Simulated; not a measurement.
**A computed series for TiC: response to strain**

The reference is TiC in the rock salt structure (space group Fm-3m, No. 225; relaxed with 0.1 eV smearing).

```
CELL_PARAMETERS angstrom
      0.00000     2.16654     2.16654
      2.16654     0.00000     2.16654
      2.16654     2.16654     0.00000
ATOMIC_POSITIONS crystal
  Ti 0.00000 0.00000 0.00000
  C  0.50000 0.50000 0.50000
```

Cartesian axes are those of the cell as printed.

Strains are applied to the cell and any free atomic positions relax; under biaxial strain the out-of-plane vector relaxes too; under stress the whole cell relaxes.

Method: PBE (PAW; 420 eV plane waves; scalar-relativistic without spin-orbit coupling).

Notes on the quantities. energy relative to the base: free energy F; pressure: mean of the normal stresses, compression positive.

| variant | energy relative to the base | pressure | shortest interatomic distance |
|---|---|---|---|
| base | 0 meV/atom | 0.0 GPa | 4.094 bohr |
| biaxial strain +2.90 %, plane normal [111], relaxed out of plane | +27 meV/atom | -9.3 GPa | 4.151 bohr |
| uniaxial strain ε_zz = −0.52 % | +0.4 meV/atom | 1.3 GPa | 4.073 bohr |
| uniaxial strain ε_zz = +3.59 % | +18 meV/atom | -7.7 GPa | 4.094 bohr |
| uniaxial stress, 2 GPa tension along x | +0.3 meV/atom | – | 4.091 bohr |

Beyond what the load breaks, stability against distortions was not tested. The base started in Pnma and relaxed to Fm-3m at this level. The final runs are not spin-polarised.
